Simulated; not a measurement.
A periodic model of amorphous Ga24O39W:

```
CELL_PARAMETERS angstrom
      9.63743     0.08232    -0.15264
      0.08232     8.95249     0.01851
     -0.15264     0.01851     9.30627
ATOMIC_POSITIONS crystal
  Ga 0.41720 0.22372 0.50398
  Ga 0.23344 0.00812 0.26720
  Ga 0.95652 0.82026 0.38293
  Ga 0.79248 0.11225 0.92453
  Ga 0.23889 0.72824 0.13504
  Ga 0.93750 0.50194 0.21131
  Ga 0.45527 0.25936 0.14802
  Ga 0.49403 0.92217 0.68798
  Ga 0.33996 0.56805 0.70220
  Ga 0.26772 0.47226 0.37242
  Ga 0.66349 0.68462 0.57348
  Ga 0.99714 0.54194 0.56091
  Ga 0.00168 0.88557 0.74871
  Ga 0.56254 0.90584 0.08162
  Ga 0.31489 0.02650 0.92410
  Ga 0.11014 0.27034 0.04018
  Ga 0.98818 0.23995 0.69624
  Ga 0.08158 0.56183 0.89478
  Ga 0.92475 0.15201 0.25003
  Ga 0.64401 0.99964 0.37590
  Ga 0.81434 0.73353 0.02530
  Ga 0.55358 0.61429 0.23714
  Ga 0.73076 0.36031 0.45468
  Ga 0.20694 0.03294 0.59282
  O  0.81669 0.51393 0.01343
  O  0.61328 0.19748 0.47115
  O  0.06237 0.34773 0.85208
  O  0.94950 0.73540 0.87468
  O  0.11916 0.83841 0.26244
  O  0.35933 0.29824 0.31317
  O  0.30498 0.21516 0.01185
  O  0.32911 0.92233 0.10998
  O  0.07944 0.52218 0.38335
  O  0.74887 0.93262 0.00874
  O  0.86472 0.69531 0.52580
  O  0.67417 0.27991 0.88674
  O  0.60452 0.68337 0.03866
  O  0.84391 0.00090 0.35000
  O  0.39260 0.10581 0.67670
  O  0.48984 0.94873 0.88943
  O  0.33447 0.02247 0.43446
  O  0.92703 0.17754 0.05097
  O  0.11650 0.17078 0.23349
  O  0.58531 0.82445 0.27447
  O  0.13966 0.58545 0.69489
  O  0.06638 0.88287 0.55887
  O  0.86926 0.38686 0.60268
  O  0.44762 0.72521 0.63913
  O  0.35359 0.42505 0.55356
  O  0.45112 0.47924 0.85056
  O  0.09282 0.47289 0.09991
  O  0.16945 0.98743 0.79946
  O  0.23325 0.67571 0.94894
  O  0.68770 0.58386 0.75884
  O  0.84556 0.33920 0.29635
  O  0.88830 0.06856 0.75699
  O  0.57226 0.09570 0.18430
  O  0.64631 0.89873 0.56838
  O  0.56158 0.42682 0.12074
  O  0.35557 0.61839 0.26350
  O  0.87780 0.70074 0.22038
  O  0.62931 0.54046 0.42355
  O  0.10868 0.20616 0.55515
  W  0.63275 0.47900 0.91759
```

Methods: PBE, scalar-relativistic without spin-orbit coupling; r2SCAN, scalar-relativistic without spin-orbit coupling; HSE06, scalar-relativistic without spin-orbit coupling. Neutral PBE cell, which sets geometry, pressure and energy: sampling: a 2×2×2 Γ-centred mesh; Fermi-Dirac width 0.02 eV; no spin polarisation. Exact exchange is cut at the faces of this 9 Å cell, which leaves hybrid gaps a finite-size error.

The cell was made by melting and quenching with the CHGNet potential and then relaxed with DFT. O atoms were pushed apart under 1.9 Å during the dynamics, to hinder bonds among them. The hot cell started wider than the set density and was brought back towards it in steps. It is the lowest in DFT energy of 2 quenches. It is a model cell: composition and starting density were chosen by hand, and all elements were melted together. No dispersion term was used. Its density started from a set value of 5.13 and ended at 5.13 g/cm³. Cooling (nominally 330 K/ps over its main leg) ran many orders faster than in experiment, which tends to leave more defects and strain. A cell of this size samples the disorder only roughly. The volume was held where the preparation left it and the shape relaxed.

**Question.** Give the pressure, the energy against reference phases and the spacing of the highest filled and lowest empty levels.

**Answer.** 
```yaml
Pressure on a 2×2×2 Γ-centred mesh: -1.03 GPa
Largest force and stress component on that mesh (the relaxation ran on the zone centre alone): 0.09 eV/Å and 1.1 GPa
Energy relative to beta Ga2O3 + WO3 (P4/nmm) (lowest mix at this level among the phases computed, not always the ambient ones): 0.121 eV/atom
Level gap on a 2×2×2 Γ-centred mesh (PBE): 1.65 eV
Level gap at the zone centre (PBE): 1.68 eV
Level gap at the zone centre (r2SCAN): 2.24 eV
Level gap at the zone centre (HSE06): 3.40 eV
Distance between the nearest levels spread over more than a fifth of the atoms or a third of the atoms of their main element (six at least) (PBE, zone centre): 1.99 eV
```

**Question.** At PBE and the zone centre, how localised are the states just below and above the Fermi level (participation number: the atoms over which a state spreads)?

**Answer.** The highest filled state is spread over 4.0 atoms' worth, largest on O63, with weights by element (charge in smoothed Voronoi cells) O 0.95, Ga 0.05, W 0.00. The lowest empty state is spread over 58.6 atoms' worth, largest on Ga23, with weights by element (charge in smoothed Voronoi cells) O 0.53, Ga 0.46, W 0.01.

At PBE the levels at the filled edge of the gap are localised (band-tail or defect states), and the nearest spread-out levels lie 2.0 eV apart at the zone centre.

Neighbours within Ga-Ga 2.68 Å, Ga-O 2.36 Å, Ga-W 2.86 Å, O-O 1.58 Å, O-W 2.51 Å, W-W 3.04 Å count as bonded. Two cations that share two anions don't count as bonded, nor two that share one unless they lie closer than Ga-Ga 2.61 Å, Ga-W 2.78 Å, W-W 2.95 Å.

Added carriers, by PBE, scalar-relativistic without spin-orbit coupling on the zone centre alone. Charged cells keep the cell fixed and stand in a uniform background, with no image correction, at a width of 0.01 eV; where the count is odd the moment is locked at 1 μB, unless the neutral cell bore moments. Each starts from the undistorted neutral geometry alone. PBE's self-interaction favours spread-out carriers, so it can miss traps that a hybrid finds.

**Question.** What happens at PBE when the cell takes an extra electron and the atoms relax?

**Answer.** Relaxation lowers the charged cell by 0.01 eV. The largest moves are O53 0.02 Å, O58 0.02 Å, Ga13 0.02 Å, O56 0.02 Å. The level that holds the added charge spreads over 58.7 atoms' worth, most on Ga23 (weight 0.03): a carrier spread over the cell. No bond crosses its cut-off with a change of over 0.15 Å (metal-metal contacts aside). Made neutral again at that geometry, the cell lies +0.01 eV from the neutral start.

**Question.** What happens at PBE when the cell takes a hole and the atoms relax?

**Answer.** Relaxation lowers the charged cell by 0.12 eV. The largest moves are Ga24 0.08 Å, O46 0.07 Å, O63 0.07 Å, O52 0.07 Å. The level that was emptied spreads over 5.9 atoms' worth, most on O63 (weight 0.28): a localised (trapped) carrier, which neighbours of that atom can share. No bond crosses its cut-off with a change of over 0.15 Å (metal-metal contacts aside). Made neutral again at that geometry, the cell lies +0.20 eV from the neutral start.
